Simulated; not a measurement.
## silicon: the defect Si vacancy + Cl interstitial

Method: PBE, PAW (plane waves to 420 eV). A 2×2×2 supercell of 64 sites was used; the energies come from a 2×2×2 shifted sampling of its zone. Sites at the start: the Si site; off centre in the vacancy. After relaxation the chlorine lies 0.04 Å from the emptied site for charge +1, which is thus substitutional chlorine, 0.48 Å from it for charge 0 and 1.07 Å for charge −1. Energies of charged states are corrected for periodic images (point charge plus alignment at distant sites). Dielectric constants: PBE linear response of the host. Host gap at this level: 0.61 eV. Finite-size and sampling errors can reach tenths of an eV here. Levels are measured in PBE's own, too narrow, gap. Spin–orbit coupling is left out. Each state is the lowest found from its start.

Formation energies E_f are given with the Fermi level at the valence-band maximum. Chemical conditions: impurity bounded by its compound with the host (Δμ(Si) = 0.00 eV, Δμ(Cl) = -1.63 eV, bounded by SiCl4 (P2_1/c); only phases computed here count, gases as isolated molecules at 0 K). Reference phases: Cl: Cl2 molecule in a box, Si: silicon.

```csv
charge,moment (μB),point group,largest move of a Si atom off its lattice site (Å),image correction with alignment (eV),"E_f, impurity bounded by its compound with the host (eV)"
+1,not spin-polarised,near Td,0.30,0.13,3.54
0†,quenched,–,0.31,0.00,4.10
−1†,not spin-polarised,–,0.42,0.12,–
```

† Not settled in this cell, so no level is given: charge 0: a level filled in part, carriers not clearly localised, level within 0.1 eV of a band edge or past it; charge −1: carriers not clearly localised, no spin-polarised start tried, level within 0.1 eV of a band edge or past it.

Point groups are those of the whole cell at tolerances of 0.03 and 0.1 Å ("near" where only the looser one holds); none is given for unsettled states.

Starting moments that weren't kept: charge 0 began with 1 μB and ended with 0.0.
